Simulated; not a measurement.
Base system: NbN in the rock salt structure (space group Fm-3m, No. 225; a = 4.412 Å; relaxed with 0.1 eV smearing). Axes: x, y, z lie along the cube axes.

Calculations: r2SCAN (PAW; 500 eV plane waves; without spin-orbit coupling), earlier PAW set.

One thing is altered: the cell is stretched by 3.30 % along z with no lateral relaxation, atoms relaxed at fixed cell.

Problem. Estimate the effect on the stress.

Solution. The stress (xx, yy, zz, yz, xz, xy; compression positive) is (-4.5, -4.5, -18.2, 0.0, 0.0, 0.0) GPa.

The cells carry an imposed strain or load. No phonon test of stability was made. All final runs are without spin polarisation.
